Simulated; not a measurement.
Structure of silicon, As on a Si site (periodic cell): The frame is taken from a snapshot of dynamics held at 650 K (mean kinetic temperature of the stretch 616 K), run with the CHGNet potential and a short-range wall. The name is that of the starting crystal, which the dynamics can distort; the cell is held at a set size, which can lie a per cent or two off the relaxed lattice, and any defect was built in by hand and is neutral. The stretch lasted under a few ps.

```
CELL_PARAMETERS angstrom
     10.97225     0.00000     0.00000
      0.00000    10.97225     0.00000
      0.00000     0.00000    10.97225
ATOMIC_POSITIONS crystal
  Si 0.99585 0.00134 0.26105
  Si 0.13077 0.37011 0.10259
  Si 0.97487 0.24674 0.99443
  Si 0.11956 0.14463 0.38280
  Si 0.23618 0.98253 0.00362
  Si 0.37184 0.39178 0.37482
  Si 0.25531 0.24354 0.26332
  Si 0.38065 0.09413 0.13029
  Si 0.98831 0.98223 0.76029
  Si 0.12671 0.38161 0.64370
  Si 0.01223 0.25951 0.51241
  Si 0.10555 0.11103 0.88252
  Si 0.23396 0.00018 0.49146
  Si 0.37729 0.36190 0.88128
  Si 0.24243 0.22401 0.75978
  Si 0.36630 0.11675 0.61412
  Si 0.01869 0.49168 0.24652
  Si 0.11612 0.86465 0.14073
  Si 0.99313 0.75869 0.98813
  Si 0.11032 0.61841 0.38106
  Si 0.26561 0.50301 0.98132
  Si 0.37205 0.86811 0.38710
  Si 0.25753 0.73934 0.26021
  Si 0.35812 0.63123 0.11894
  Si 0.98309 0.49248 0.75524
  Si 0.12234 0.86731 0.62252
  Si 0.99340 0.75591 0.50329
  Si 0.12577 0.61944 0.87857
  Si 0.27221 0.51530 0.51247
  Si 0.38166 0.89076 0.86808
  Si 0.26978 0.75561 0.75916
  Si 0.40091 0.64429 0.61544
  Si 0.49258 0.99085 0.25201
  Si 0.60134 0.35138 0.12245
  Si 0.50785 0.22122 0.00011
  Si 0.60301 0.12923 0.38854
  Si 0.75133 0.01212 0.00991
  Si 0.88260 0.38283 0.36369
  Si 0.75085 0.27314 0.26075
  Si 0.86373 0.14261 0.15417
  Si 0.52614 0.01460 0.75062
  Si 0.64431 0.38167 0.61721
  Si 0.48872 0.25932 0.50348
  Si 0.64957 0.12932 0.87800
  Si 0.74091 0.02206 0.51262
  Si 0.85138 0.39477 0.86426
  Si 0.75143 0.25350 0.73549
  Si 0.88396 0.13236 0.63313
  Si 0.49288 0.50254 0.24887
  Si 0.62465 0.86786 0.12467
  Si 0.50997 0.74556 0.99487
  Si 0.61893 0.61214 0.37619
  Si 0.74292 0.51649 0.00354
  Si 0.85295 0.88009 0.36310
  As 0.75492 0.73900 0.23282
  Si 0.89164 0.62358 0.11972
  Si 0.50462 0.50028 0.73825
  Si 0.63970 0.87832 0.62488
  Si 0.52958 0.76856 0.49255
  Si 0.62700 0.62238 0.86164
  Si 0.75615 0.49810 0.48064
  Si 0.86488 0.87374 0.86901
  Si 0.75564 0.74428 0.74748
  Si 0.87147 0.62163 0.61986
```

Method: PBE, scalar-relativistic without spin-orbit coupling (plane waves to 420 eV, PAW). Sampling: a 2×2×2 Γ-centred mesh; Fermi-Dirac width 0.02 eV; collinear spin, started from a total moment of 1 μB (the moments died out).

Task: What static pressure (without the ions' kinetic part) does the frame have on this sampling and cutoff?

Result: 0.02 GPa

Task: Which atoms bear the largest forces, and how large is the r.m.s. force component?

Result: Si34 (3.68 eV/Å along [0.55, 0.78, 0.30]), Si8 (3.65 eV/Å along [-0.62, 0.63, -0.47]), Si39 (3.29 eV/Å along [-0.89, -0.46, -0.01]), Si9 (3.21 eV/Å along [0.52, 0.49, -0.70]), Si33 (3.15 eV/Å along [0.61, -0.47, 0.64]), Si25 (3.14 eV/Å along [0.70, 0.62, -0.34]), Si46 (3.01 eV/Å along [-0.13, -0.73, 0.67]), Si40 (2.75 eV/Å along [0.42, -0.58, -0.70]). The r.m.s. component is 1.10 eV/Å.
